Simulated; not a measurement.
Rock-salt ZnO (high-pressure phase), treated with B3LYP (VWN-RPA form) (plane waves, PAW).

Settings: plane-wave cutoff 460 eV, 10×10×10 k mesh, Fermi–Dirac smearing 0.01 eV, scalar-relativistic PAW data made under PBE.

Properties against volume:

```tsv
V (Å³/atom)	P (GPa)	direct gap at Γ (eV)	smallest gap on the k mesh (eV)
9.556	10.53	4.495	3.216
9.741	6.48	4.305	3.097
10.059	0.39	3.997	2.902
10.311	-3.73	3.769	2.755
10.562	-7.32	3.553	2.616
```

The fundamental gap (2.89 eV at the equilibrium volume, on the SCF mesh) lies elsewhere than Γ–Γ.

Note: the relaxation could not lower the start's symmetry, so the cell can be a saddle point above a distorted one.

The program is a first-principles code.
